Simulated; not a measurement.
Band offsets of GaAs less GaP at a (0001) junction, both in the wurtzite type (GaP and GaAs held in this type, which need not be the stable form) on the lattice of GaP strained by -2 %, plain interfaces, from a 6/6 superlattice relaxed at PBE. Every level ran on that geometry; hybrids on coarser meshes.

Values marked by level come from PBE (plane waves to 420 eV, PAW); r2SCAN (plane waves to 500 eV, PAW); HSE06 (plane waves to 420 eV, PAW); HSE06 with spin-orbit coupling (plane waves to 420 eV, PAW). Geometries and values that name no level are of the first. Values not marked SOC have no spin–orbit coupling; PBE gaps are too small against experiment. Its k-point mesh 9×9×1, Fermi–Dirac width 0.01 eV. HSE06 ran on meshes of its own (6×6×3, 6×6×1); its edges and gaps are taken over the mesh and over extra points off it, mostly where PBE has its edges.

```
level      valence offset (eV)  conduction offset (eV)  alignment
---------  -------------------  ----------------------  ---------
PBE                      +0.74                       –          –
r2SCAN                   +0.76                   -0.29     type I
HSE06+SOC                  [?]                     [?]        [?]
```

Q: What belongs in the gaps?

A: 
- HSE06+SOC, valence offset (eV): +0.92
- HSE06+SOC, conduction offset (eV): -0.26
- HSE06+SOC, alignment: type I

Against the last row, PBE's valence offset differs by -0.18 eV (PBE less that row).
